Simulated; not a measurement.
Abridged output:

```
Pseudopotential: Hf, paw, valence charge 26
Pseudopotential: Zr, paw, valence charge 12
Pseudopotential: O, paw, valence charge 6
Crystal: 12 atoms, lattice volume = 133.722 Å³
Basis set: ecut = 500 eV, 3405 PW (Γ), exchange–correlation on 108×216×160 points (64 copies of the dense FFT grid, shifted against one another)
Bands: 81, of which v1, the nominal top of the filled ones, is band 69 counted from 1 (68 counted from 0)
Symmetry: 4 space group operations
k-points: 60 of 315 (time reversal used)
Functional: x = r2scan, c = r2scan; τ floored in thin density (d = 2e-4 eV/Å³)
SCF iter   1: F=—  HF=-55966.788366 eV  |F-HF|=—  |Δ(HF+E_count)|=         —  Δρ=1.18e-2  dr2=1.84e-1  dr2_τ=8.33e-1  ethr=1.77e-3  ⟨swp⟩=6.0  Hψ=15878  notcnv=0
SCF iter   2: F=—  HF=-55967.016351 eV  |F-HF|=—  |Δ(HF+E_count)|=   2.28e-1  Δρ=5.87e-3  dr2=3.25e-2  dr2_τ=6.01e-3  ethr=1.33e-4  ⟨swp⟩=2.0  Hψ=10256  notcnv=0  defer=244
SCF 1 converged in 11 iterations: F = -55967.014707 eV  dr2 = 3.97e-10
SCF converged after 11 iterations
Free energy (F): -55967.014707 eV
Internal energy: -55967.014707 eV  (E = F + TS)
E sigma→0 (E₀):  -55967.014707 eV
Fermi energy:    16.105491 eV
--- Forces (eV/Å), atoms counted from 1 ---
  atom   1  Hf     0.00000000     0.00000000     0.00026974
  atom   2  Zr     0.00000000     0.00000000    -0.00158157
  atom   3  Hf     0.00000000     0.00137810    -0.00060904
  atom   4  Hf     0.00000000    -0.00137810    -0.00060904
  atom   5  O     -0.00000000    -0.00072353    -0.00050513
  atom   6  O     -0.00000000     0.00072353    -0.00050513
  atom   7  O      0.00000000    -0.00128354     0.00075090
  atom   8  O      0.00000000     0.00128354     0.00075090
  atom   9  O      0.00000000    -0.00000000     0.00110214
  atom  10  O      0.00000000    -0.00000000     0.00110588
  atom  11  O      0.00000000    -0.00000000    -0.00085716
  atom  12  O      0.00000000    -0.00000000     0.00066857
--- Stress (GPa, compression-positive) ---
        0.013396       0.000000      -0.000000
        0.000000       0.008922       0.000000
       -0.000000       0.000000       0.014137
  P = ⅓ Tr σ = 0.0122 GPa (0.122 kbar)
```

What was computed, and what are the main results?

Hf3ZrO8, 12 atoms in the cell, with r2SCAN (plane waves to 500 eV, PAW, no spin-orbit coupling). The last SCF converged to F = -55967.014707 eV, or -4663.9179 eV per atom, at a pressure of 0.01 GPa. The total energy compares only with runs of the same code, potentials and settings.

Each cell is one ordered arrangement of few atoms, which overstates ordering effects compared with a random alloy. Spin-orbit coupling, missing from the scalar runs, can matter with Hf. Stability against distortions was not tested. The cell was made from ZrO2 by this change: x(Hf) = 0.75, 12 atoms, Pmm2.
